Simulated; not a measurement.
End structure of the (100) surface of rock-salt TaC, Sc on all Ta sites of the second plane (bottom of the slab: a bare face, its two planes held):

```yaml
crystal:
  lattice:
    - [3.16473, 0.00000, 0.00000]
    - [0.00000, 3.16473, 0.00000]
    - [0.00000, 0.00000, 27.50000]
  atoms:
    - { symbol: C, position: [0.00000, 0.00000, 0.29656] }
    - { symbol: Ta, position: [0.50000, 0.50000, 0.29656] }
    - { symbol: C, position: [0.50000, 0.50000, 0.37794] }
    - { symbol: Ta, position: [0.00000, 0.00000, 0.37794] }
    - { symbol: C, position: [0.00000, 0.00000, 0.45963] }
    - { symbol: Ta, position: [0.50000, 0.50000, 0.45957] }
    - { symbol: C, position: [0.50000, 0.50000, 0.53947] }
    - { symbol: Ta, position: [0.00000, 0.00000, 0.54339] }
    - { symbol: C, position: [0.00000, 0.00000, 0.62433] }
    - { symbol: Sc, position: [0.50000, 0.50000, 0.62186] }
    - { symbol: C, position: [0.50000, 0.50000, 0.70769] }
    - { symbol: Ta, position: [0.00000, 0.00000, 0.69950] }
```

Slab: 12 atoms, 11.2 Å thick at the start; k 12x12x1, smearing 0.1 eV, dipole-corrected; single point; on the structure that PBE left under its start's symmetry; no spin, no spin-orbit, no U. In PBE it is, or lies within 0.01 eV a 1x1 cell of, the lowest of the 2 structures of its composition computed so far; larger cells were not tried.

Task: Estimate the work function of the top face that the program with r2SCAN, at the PBE geometry returns for this input.

Result: 3.98 eV
